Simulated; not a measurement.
The parent structure is BeTe in the zinc blende structure (space group F-43m, No. 216; a = 5.6635 Å). Axes: x, y, z lie along the cube axes.

Calculations: plane-wave PAW DFT at the PBE level (unnamed code 420 eV), no spin-orbit coupling.

Modification: biaxial strain −2.50 %, plane normal [001], relaxed out of plane (Cartesian); in-plane vectors clamped, the third vector and the atoms free.

Task: What does the calculation give for the in-plane stress after the change?

Result: The mean in-plane stress (compression positive) comes out as +2.9 GPa.

Task: What does the calculation give for the out-of-plane strain after the change?

Result: The out-of-plane strain is +1.86 %.

Stability against distortions was not tested.
